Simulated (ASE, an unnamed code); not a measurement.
A thermal frame of CdF2 (fluorite type), cell Cd32F64, with the crystal as the starting point [in the CHGNet run: it stayed crystalline; mean temperature 298 K (target 300 K); density 5.81 g/cm³, volume +10 % from the start crystal's], from MD with the machine-learned potential CHGNet 0.3.0 in ASE at 300 K. Method: PBE (plane waves, PAW; the unnamed code).

| Property | Value |
|---|---|
| plane-wave cutoff | 420 eV |
| k-points | Γ only |
| Fermi-Dirac width | 0.026 eV |
| spin | not polarised; no spin-orbit coupling |

A check of the k-sampling: on the last frame of the same run a denser mesh moved the PBE forces by 0.004 eV/Å rms, the static pressure by -0.04 GPa and the free energy by -3 meV/atom.

```yaml
crystal:
  lattice:
    - [11.12078, 0.00000, 0.00000]
    - [0.00000, 11.12078, 0.00000]
    - [0.00000, 0.00000, 11.12078]
  atoms:
    - { symbol: Cd, position: [0.00025, 0.02904, 0.00763] }
    - { symbol: F, position: [0.11287, 0.38724, 0.41714] }
    - { symbol: F, position: [0.11969, 0.12456, 0.40737] }
    - { symbol: Cd, position: [0.99095, 0.25600, 0.27611] }
    - { symbol: F, position: [0.13130, 0.13991, 0.14055] }
    - { symbol: F, position: [0.09882, 0.39342, 0.16608] }
    - { symbol: Cd, position: [0.25346, 0.01245, 0.26059] }
    - { symbol: F, position: [0.35074, 0.38391, 0.15955] }
    - { symbol: F, position: [0.37921, 0.12144, 0.11945] }
    - { symbol: Cd, position: [0.25057, 0.26541, 0.01482] }
    - { symbol: F, position: [0.37590, 0.14700, 0.36485] }
    - { symbol: F, position: [0.34612, 0.40795, 0.41501] }
    - { symbol: Cd, position: [0.01308, 0.99675, 0.52248] }
    - { symbol: F, position: [0.13575, 0.40884, 0.90086] }
    - { symbol: F, position: [0.13166, 0.14976, 0.89437] }
    - { symbol: Cd, position: [0.00236, 0.25690, 0.75106] }
    - { symbol: F, position: [0.11591, 0.12193, 0.65005] }
    - { symbol: F, position: [0.12533, 0.38062, 0.66722] }
    - { symbol: Cd, position: [0.24696, 0.01195, 0.76790] }
    - { symbol: F, position: [0.38679, 0.40578, 0.65966] }
    - { symbol: F, position: [0.35875, 0.14905, 0.60536] }
    - { symbol: Cd, position: [0.23478, 0.27382, 0.51467] }
    - { symbol: F, position: [0.38665, 0.12874, 0.86265] }
    - { symbol: F, position: [0.38614, 0.36477, 0.92443] }
    - { symbol: Cd, position: [0.98942, 0.49987, 0.01385] }
    - { symbol: F, position: [0.11029, 0.87624, 0.39521] }
    - { symbol: F, position: [0.12190, 0.63434, 0.38224] }
    - { symbol: Cd, position: [0.00690, 0.75155, 0.24888] }
    - { symbol: F, position: [0.13370, 0.61832, 0.12103] }
    - { symbol: F, position: [0.13333, 0.89184, 0.13171] }
    - { symbol: Cd, position: [0.24157, 0.51082, 0.27649] }
    - { symbol: F, position: [0.37988, 0.89069, 0.15806] }
    - { symbol: F, position: [0.37855, 0.64225, 0.14464] }
    - { symbol: Cd, position: [0.26070, 0.76197, 0.01745] }
    - { symbol: F, position: [0.36905, 0.65561, 0.39431] }
    - { symbol: F, position: [0.36431, 0.89424, 0.40135] }
    - { symbol: Cd, position: [0.99085, 0.50727, 0.52252] }
    - { symbol: F, position: [0.12519, 0.90691, 0.88037] }
    - { symbol: F, position: [0.16609, 0.66908, 0.87598] }
    - { symbol: Cd, position: [0.00535, 0.75842, 0.77084] }
    - { symbol: F, position: [0.12678, 0.61915, 0.64146] }
    - { symbol: F, position: [0.11108, 0.86077, 0.64498] }
    - { symbol: Cd, position: [0.25616, 0.50927, 0.77937] }
    - { symbol: F, position: [0.34887, 0.88788, 0.64959] }
    - { symbol: F, position: [0.37573, 0.64039, 0.62997] }
    - { symbol: Cd, position: [0.24360, 0.75605, 0.51992] }
    - { symbol: F, position: [0.40022, 0.61398, 0.86737] }
    - { symbol: F, position: [0.39039, 0.86074, 0.90569] }
    - { symbol: Cd, position: [0.50420, 0.00533, 0.00981] }
    - { symbol: F, position: [0.59047, 0.38517, 0.38342] }
    - { symbol: F, position: [0.61522, 0.14663, 0.38320] }
    - { symbol: Cd, position: [0.49133, 0.25308, 0.25228] }
    - { symbol: F, position: [0.62759, 0.14087, 0.13108] }
    - { symbol: F, position: [0.58990, 0.39504, 0.12609] }
    - { symbol: Cd, position: [0.75493, 0.99091, 0.24119] }
    - { symbol: F, position: [0.84271, 0.41002, 0.13398] }
    - { symbol: F, position: [0.88293, 0.16579, 0.10925] }
    - { symbol: Cd, position: [0.73316, 0.28390, 0.01381] }
    - { symbol: F, position: [0.87738, 0.10087, 0.37018] }
    - { symbol: F, position: [0.86043, 0.36926, 0.39818] }
    - { symbol: Cd, position: [0.49396, 0.02566, 0.49946] }
    - { symbol: F, position: [0.62022, 0.41283, 0.88054] }
    - { symbol: F, position: [0.62959, 0.16258, 0.90052] }
    - { symbol: Cd, position: [0.49332, 0.26885, 0.76339] }
    - { symbol: F, position: [0.59325, 0.14851, 0.64269] }
    - { symbol: F, position: [0.64131, 0.40386, 0.60896] }
    - { symbol: Cd, position: [0.74131, 0.02710, 0.74619] }
    - { symbol: F, position: [0.88324, 0.40708, 0.65583] }
    - { symbol: F, position: [0.86690, 0.14551, 0.61565] }
    - { symbol: Cd, position: [0.73137, 0.26272, 0.50849] }
    - { symbol: F, position: [0.88436, 0.13152, 0.85967] }
    - { symbol: F, position: [0.87363, 0.35396, 0.89770] }
    - { symbol: Cd, position: [0.50940, 0.53144, 0.02328] }
    - { symbol: F, position: [0.63168, 0.90074, 0.36865] }
    - { symbol: F, position: [0.61160, 0.63014, 0.38991] }
    - { symbol: Cd, position: [0.49553, 0.75952, 0.27364] }
    - { symbol: F, position: [0.63534, 0.64633, 0.14420] }
    - { symbol: F, position: [0.64340, 0.90019, 0.12336] }
    - { symbol: Cd, position: [0.73898, 0.50553, 0.27792] }
    - { symbol: F, position: [0.88867, 0.89840, 0.11639] }
    - { symbol: F, position: [0.89314, 0.66016, 0.11574] }
    - { symbol: Cd, position: [0.76961, 0.76817, 0.99491] }
    - { symbol: F, position: [0.89535, 0.60942, 0.37201] }
    - { symbol: F, position: [0.86575, 0.85841, 0.36392] }
    - { symbol: Cd, position: [0.49163, 0.52887, 0.52603] }
    - { symbol: F, position: [0.61015, 0.92775, 0.85235] }
    - { symbol: F, position: [0.63140, 0.67119, 0.88917] }
    - { symbol: Cd, position: [0.50254, 0.77795, 0.75744] }
    - { symbol: F, position: [0.63383, 0.65579, 0.64325] }
    - { symbol: F, position: [0.61593, 0.90963, 0.60943] }
    - { symbol: Cd, position: [0.74058, 0.53039, 0.75118] }
    - { symbol: F, position: [0.86592, 0.89775, 0.60979] }
    - { symbol: F, position: [0.87845, 0.65794, 0.62053] }
    - { symbol: Cd, position: [0.75172, 0.76969, 0.49938] }
    - { symbol: F, position: [0.90369, 0.59889, 0.86148] }
    - { symbol: F, position: [0.86475, 0.87256, 0.86036] }
```

Give the forces on atoms 26, 29, 38, 58, 78, 83 (eV/Å), the static pressure (no kinetic part), the Kohn-Sham gap at the supercell's Γ point.


| atom | Fx Fy Fz |
|---|---|
| F26 | 0.405 -0.120 -0.404 |
| F29 | 0.032 0.548 0.134 |
| F38 | -0.361 -0.060 0.498 |
| Cd58 | 0.047 -0.497 0.137 |
| F78 | -0.880 -1.117 -1.329 |
| F83 | -0.959 -0.069 -0.247 |
static pressure (no kinetic part): -0.56 GPa
Kohn-Sham gap at the supercell's Γ point: 2.47 eV
